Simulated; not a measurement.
The reference is NiGe (space group Pnma, No. 62; a = 5.4079 Å, b = 3.4735 Å, c = 5.8468 Å; non-magnetic). Axes: x, y, z lie along a, b, c of the conventional cell.

(Cell as relaxed with PBE.)

Levels (PAW, earlier PAW set): PBE (420 eV, scalar-relativistic without spin-orbit coupling); r2SCAN (500 eV, no spin-orbit coupling).

Each level relaxes its own structure.

```
base                  PBE    r2SCAN
---------------  --------  --------
volume per atom  13.73 Å³  13.29 Å³
band gap             zero      zero
```

Modification: a pure shear with ε_yz = ε_zy = -0.0158; the atoms relax in the strained cell.

| quantity | PBE | r2SCAN |
|---|---|---|
| largest internal atomic displacement | 0.017 Å | [?] |
| energy relative to the base (free energy F) | +3.0 meV/atom | [?] |
| shortest interatomic distance | 2.355 Å | [?] |
| band gap | zero | [?] |
| pressure (mean of the normal stresses, compression positive) | 0.1 GPa | [?] |

**Question.** What does r2SCAN give?

**Answer.** 
- largest internal atomic displacement, r2SCAN: 0.016 Å
- energy relative to the base (free energy F), r2SCAN: +3.3 meV/atom
- shortest interatomic distance, r2SCAN: 2.325 Å
- band gap, r2SCAN: zero
- pressure (mean of the normal stresses, compression positive), r2SCAN: 0.1 GPa

PBE's shortest interatomic distance lies 0.0294 Å above r2SCAN's (1.3 %); the two agree on the band gap and pressure. Neither level is exact; r2SCAN is the comparison here, not a measurement.

Without a gap, meshes like the base's 9×13×8 leave anisotropic stresses uncertain by several tenths of a GPa, and small strain energies with them. Whether these cells are dynamically stable was not tested. Seeded moments were not kept for the base. All final runs are without spin polarisation.
